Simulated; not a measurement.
K2MgH4: element substitutions

Consider K2MgH4 (space group I4/mmm, No. 139).

```yaml
crystal:
  lattice:
    - [-2.00526, 2.00526, 6.76844]
    - [2.00526, -2.00526, 6.76844]
    - [2.00526, 2.00526, -6.76844]
  atoms:
    - { symbol: K, position: [0.64401, 0.64401, 0.00000] }
    - { symbol: K, position: [0.35599, 0.35599, 0.00000] }
    - { symbol: Mg, position: [0.00000, 0.00000, 0.00000] }
    - { symbol: H, position: [0.00000, 0.50000, 0.50000] }
    - { symbol: H, position: [0.50000, 0.00000, 0.50000] }
    - { symbol: H, position: [0.85208, 0.85208, 0.00000] }
    - { symbol: H, position: [0.14792, 0.14792, 0.00000] }
```

Each row replaces one element on all its sites; cell and atoms are relaxed.

Calculations: r2SCAN, PAW, 500 eV (no SOC), earlier PAW set.

```csv
case,band gap,c/a ratio,shortest interatomic distance
base,4.04 eV,3.375,2.002 Å
Mg → Sr,[?],[?],[?]
Mg → Lu,zero,3.421,2.094 Å
H → Ag,zero,3.288,2.588 Å
```

### Question
Some entries are withheld; estimate them.

### Answer

- Mg → Sr, band gap: 3.35 eV
- Mg → Sr, c/a ratio: 3.081
- Mg → Sr, shortest interatomic distance: 2.347 Å

Stability against distortions was not tested. As relaxed here, K2SrH4, K2LuH4 and K2MgAg4 are hypothetical phases, not in the database extracts checked. All final runs are without spin polarisation. An odd electron count without spin: K2LuH4.
